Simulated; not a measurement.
Input and output of a self-consistent single point for LiH (Fm-3m, 2 atoms in the cell) (unnamed code).

Computed with PBE, PAW files (plane waves; the unnamed code).

```xyz
2
Lattice="0.0000 2.0492 2.0492 2.0492 0.0000 2.0492 2.0492 2.0492 0.0000" Properties=species:S:1:pos:R:3 pbc="T T T"
Li     0.0000     0.0000     0.0000
H      2.0492     2.0492     2.0492
```

Reference input (self-consistent single point, DFT, HSE06, plane waves, PAW files made with PBE): basis.ecutwfc = 420 eV; kpoints.mp_grid.grid = 9 9 9; hamiltonian.xc = hse06; hamiltonian.pseudopotentials = {kind: paw} (the program's default PAW files); scf.occupations.method = fixed. This run's input differs from it in these lines:

Unnamed-code input:
```diff
@@ -15,3 +15,3 @@
 hamiltonian:
-  xc: hse06
+  xc: pbe
   pseudopotentials:
```

Log, with long lists cut:

```
SCF iter   1: F=—  HF=-221.545601 eV  |F-HF|=—  |Δ(HF+E_count)|=         —  Δρ=5.64e-2  dr2=5.04e-1  ethr=3.10e-3  ⟨swp⟩=4.2  Hψ=1379  notcnv=0  defer=62
all-band conjugate gradients solve this SCF's bands
preconditioner: auto → none
SCF iter   2: F=—  HF=-221.395009 eV  |F-HF|=—  |Δ(HF+E_count)|=   1.51e-1  Δρ=1.69e-2  dr2=4.94e-2  ethr=3.10e-3  ⟨swp⟩=2.0  Hψ=559  notcnv=0  defer=61
SCF iter   3: F=—  HF=-221.383797 eV  |F-HF|=—  |Δ(HF+E_count)|=   1.12e-2  Δρ=1.84e-3  dr2=3.17e-4  ethr=1.24e-3  ⟨swp⟩=2.7  Hψ=306  notcnv=0  defer=61
SCF iter   4: F=—  HF=-221.384304 eV  |F-HF|=—  |Δ(HF+E_count)|=   5.07e-4  Δρ=2.26e-4  dr2=6.85e-6  ethr=7.93e-6  ⟨swp⟩=2.2  Hψ=329  notcnv=0  defer=64
SCF iter   5: F=—  HF=-221.384306 eV  |F-HF|=—  |Δ(HF+E_count)|=   2.57e-6  Δρ=1.51e-5  dr2=2.81e-8  ethr=2.50e-9  ⟨swp⟩=3.9  Hψ=1063  notcnv=0
SCF iter   6: F=-221.384306 eV  HF=-221.384306 eV  |F-HF|=4.84e-11  |Δ(HF+E_count)|=   1.48e-8  Δρ=8.66e-7  dr2=7.38e-11  ethr=7.04e-10  ⟨swp⟩=2.0  Hψ=591  notcnv=0
SCF 1 converged in 6 iterations: F = -221.384306 eV  dr2 = 7.38e-11
Free energy (F): -221.384306 eV
Internal energy: -221.384306 eV  (E = F + TS)
E sigma→0 (E₀):  -221.384306 eV
Fermi energy:    0.313345 eV
--- Forces (eV/Å), atoms counted from 1 ---
  atom   1  Li    -0.00000000     0.00000000    -0.00000000
  atom   2  H      0.00000000    -0.00000000     0.00000000
--- Stress (GPa, compression-positive) ---
       -2.184211       0.000000       0.000000
       -0.000000      -2.184211       0.000000
        0.000000       0.000000      -2.184211
  P = ⅓ Tr σ = -2.1842 GPa (-21.842 kbar)
  The stress holds the Pulay correction. Without it, at fixed plane waves, as pw.x and ABINIT print it: P = -2.2673 GPa
```

The run converged in 6 iterations. Against the reference run the pressure goes from -2.68 to -2.18 GPa and the gap on the mesh goes from 4.299 to 3.306 eV.

The starting cell comes from a database of computed structures (which also holds hypothetical and non-ambient phases and stackings), without a prior relaxation at this level. Its lattice was rescaled by a random factor within 2.5 % of one. The unnamed code's pressure includes its estimate of the finite-basis (Pulay) stress.
